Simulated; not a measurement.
A stack in vacuum: TiS2 (1×1) on TaS2 (1×1), started at parallel, shifted by (1/3,2/3) (TaS2 trigonal-prismatic (1H); TiS2 octahedral (1T); facing atoms over hollows or bridges; layers strained to one cell).

Methods: PBE+D3(BJ) (plane waves to 420 eV, PAW); PBE (plane waves to 420 eV, PAW); r2SCAN (plane waves to 500 eV, PAW). Geometries and values that name no level are of the first. No spin–orbit coupling; the runs are not spin-polarised. Its k-point mesh 15×15×1, Fermi–Dirac width 0.05 eV. A dipole correction is on.

Task: Predict its spacing and binding.

Result: 
- gap between facing atomic planes = 2.72 Å
- step of the vacuum level across the stack (top less bottom) = -0.13 eV
- in-plane strain of TiS2 against the same sheet relaxed alone = -1.8 %
- interaction energy of the frozen layers = -34.8 meV/Å²
- interaction energy without the D3 term at this geometry = +5.3 meV/Å²
- interaction energy at r2SCAN, without a dispersion term, at this geometry = -2.1 meV/Å²
- spacing and interaction energy when relaxed at plain PBE (a flat surface, so the spacing is loose) = 3.7 Å and -1.0 meV/Å²
- work functions of the lower and upper faces = 5.96 and 5.84 eV
